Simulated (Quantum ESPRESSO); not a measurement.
Several settings converged on TiN (Fm-3m, 2 atoms in the cell)

```yaml
crystal:
  lattice:
    - [0.00000, 2.13060, 2.13060]
    - [2.13060, 0.00000, 2.13060]
    - [2.13060, 2.13060, 0.00000]
  atoms:
    - { symbol: Ti, position: [0.00000, 0.00000, 0.00000] }
    - { symbol: N, position: [0.50000, 0.50000, 0.50000] }
```

Base method: PBEsol, GBRV 1.5 ultrasoft (PBESOL) pseudopotentials (plane waves; Quantum ESPRESSO).

Base settings: ecutwfc = 50 Ry; ecutrho = 400 Ry; occupations = smearing; smearing = fd; degauss = 0.0073499 Ry; potentials = {Ti: ti_pbesol_v1.4.uspp.F.UPF, N: n_pbesol_v1.2.uspp.F.UPF}; K_POINTS = automatic 13 13 13 0 0 0; conv_thr = 1e-10 Ry.

Core times come from one kind of shared machine, to one figure; runs under 30 s give none.

**Zone-centre phonons against the cutoff**

In this ladder: ph.x.tr2_ph = 1e-14; ph.x.fildyn = dyn.G; dynmat.x.fildyn = dyn.G; dynmat.x.asr = simple. Moved along: ecutrho.

The mesh stays at the base's, so the ladder's end is converged at best in this setting alone.

Frequencies are those of the unrelaxed cell, without the LO-TO term of polar crystals.

Only quantities that move along the ladder and can be compared are tabulated.

| ecutwfc | highest zone-centre frequency (cm⁻¹) |
|---|---|
| 25 Ry | 524.3 |
| 30 Ry | 490.7 |
| 35 Ry | 489.4 |
| 42 Ry | 489.6 |
| 50 Ry | 489.5 |
| 75 Ry | 489.2 |

Coarsest ecutwfc that holds the highest zone-centre frequency within 2 cm⁻¹ of the last step, with all finer ones: 30 Ry; the step before is off by 35 cm⁻¹.

**Zone-centre phonons against the mesh**

In this ladder: ph.x.tr2_ph = 1e-14; ph.x.fildyn = dyn.G; dynmat.x.fildyn = dyn.G; dynmat.x.asr = simple.

Frequencies are those of the unrelaxed cell, without the LO-TO term of polar crystals.

Only quantities that move along the ladder and can be compared are tabulated.

| K_POINTS | highest zone-centre frequency (cm⁻¹) | core time / last (rough) |
|---|---|---|
| automatic 4 4 4 0 0 0 | 528.0 | – |
| automatic 7 7 7 0 0 0 | 492.7 | – |
| automatic 10 10 10 0 0 0 | 488.0 | 0.1 |
| automatic 16 16 16 0 0 0 | 490.4 | 0.5 |
| automatic 24 24 24 0 0 0 | 490.3 | 1 |

Coarsest K_POINTS in this table that holds the highest zone-centre frequency within 2 cm⁻¹ of the last step, with all finer ones: automatic 16 16 16 0 0 0. The base's 13 13 13 mesh, which gives 489.5 cm⁻¹ at 50 Ry in the cutoff ladder, is coarser and holds it too.

On the base run: the starting cell has typed, rounded lattice constants, without a prior relaxation at this level. Its lattice was rescaled by up to half a per cent. Spin polarisation is off, which suits TiN, a non-magnetic metal. As a metal it has no LO-TO splitting at the zone centre, so the frequencies lack nothing without that term. In the base run, with a pressure of about -11 GPa the cell is away from its equilibrium volume at this level.
